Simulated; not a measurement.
**A short convergence ladder for WS₂ (P3m1, 6 atoms in the cell)**

```xyz
6
Lattice="1.5703 -2.7198 0.0000 1.5703 2.7198 0.0000 0.0000 0.0000 12.2830" Properties=species:S:1:pos:R:3 pbc="T T T"
W      1.5703     0.9066     3.1208
W      1.5703    -0.9066     9.2123
S      1.5703     0.9066    10.7845
S      1.5703    -0.9066     4.6430
S      1.5703    -0.9066     1.4985
S      1.5703     0.9066     7.6401
```

Base method: PBE (plane waves, PAW).

Base settings: basis.ecutwfc = 420 eV; kpoints.mp_grid.grid = 9 9 2; hamiltonian.xc = pbe; hamiltonian.pseudopotentials = {kind: paw} (the program's default PAW files); scf.occupations.method = fermi_dirac; scf.occupations.width = 0.05 eV.

**The width of Fermi-Dirac smearing**

The mesh stays at the base's, so the ladder's end is converged at best in this setting alone.

Only quantities that move along the ladder and can be compared are tabulated.

```csv
scf.occupations.width,free energy less the last step's (meV/atom),pressure (GPa),largest difference of a force vector from the last step's (eV/Å)
1 eV,-493.51,14.13,1.120
0.5 eV,-46.29,7.03,0.216
0.2 eV,-0.64,5.85,0.012
0.1 eV,-0.01,5.84,0.000
0.02 eV,0.00,5.84,0.000
```

Widest scf.occupations.width that holds the forces within 0.01 eV/Å of the last step, with all finer ones: 0.1 eV; the step before is off by 0.012 eV/Å.

Widest scf.occupations.width that holds the free energy within 0.5 meV/atom of the last step, with all finer ones: 0.1 eV; the step before is off by 0.64 meV/atom.

Widest scf.occupations.width that holds the pressure within 0.5 GPa of the last step, with all finer ones: 0.2 eV; the step before is off by 1.2 GPa.

On the base run: the starting cell has typed, rounded lattice constants, without a prior relaxation at this level. Its lattice was rescaled by up to half a per cent. One atom was moved a little off its site on purpose. In the base run, with a pressure of about 6 GPa the cell is away from its equilibrium volume at this level. In the base run, forces exceed 1 eV/Å. The program's pressure includes its estimate of the finite-basis (Pulay) stress.

Keys are those of the program.
